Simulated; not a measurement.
Response to strain in BaLiF3

The parent structure is BaLiF3 in the cubic perovskite structure (space group Pm-3m, No. 221; a = 3.958 Å; a cell from a computed database, its experimental status unchecked). Axes: x, y, z lie along the cube axes.

Strains are applied to the cell and any free atomic positions relax; under biaxial strain the out-of-plane vector relaxes too.

Levels (PAW): PBEsol (420 eV, without spin-orbit coupling); r2SCAN (500 eV, no spin-orbit coupling); HSE06 (420 eV, scalar-relativistic without spin-orbit coupling).

Band gaps by level, all at the geometries relaxed with PBEsol:

```json
[
 {"case": "base", "PBEsol": "6.62 eV", "r2SCAN": "7.43 eV", "HSE06": "8.78 eV"},
 {"case": "biaxial strain +2.68 %, plane normal [001], relaxed out of plane", "PBEsol": "6.31 eV", "r2SCAN": "7.11 eV", "HSE06": "8.45 eV"},
 {"case": "isotropic strain +3.67 %", "PBEsol": "6.44 eV", "r2SCAN": "7.22 eV", "HSE06": "8.57 eV"},
 {"case": "uniaxial strain ε_xx = +4.79 %", "PBEsol": "6.25 eV", "r2SCAN": "7.04 eV", "HSE06": "8.40 eV"},
 {"case": "uniaxial strain ε_yy = −4.81 %", "PBEsol": "6.38 eV", "r2SCAN": "7.21 eV", "HSE06": "8.54 eV"}
]
```

Single points use the geometry relaxed with PBEsol. HSE06 gaps are upper bounds (no full band path). No phonon test of stability was made. Many cubic perovskites are stable only at high temperature; tilts and polar distortions were not tested.
